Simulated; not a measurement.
Energy of MoGe (space group No. 221) less that of MoGe (space group No. 198), by level of theory

Both crystals are hypothetical: MoGe was set in the CsCl type (No. 221) and the FeSi type (No. 198). No measured value is used here.

Question: Put these levels in order of the energy of MoGe (space group No. 221) less that of MoGe (space group No. 198) that they give for MoGe, smallest first: PBE, PBE-D3(BJ), PBEsol.

Answer: PBE-D3(BJ) (219 meV/atom), PBEsol (225 meV/atom), PBE (230 meV/atom)

Each level is taken at its own relaxed cell. The program's density-functional and Hartree–Fock values are scalar-relativistic unless marked +SOC, with PAW data made under PBE.
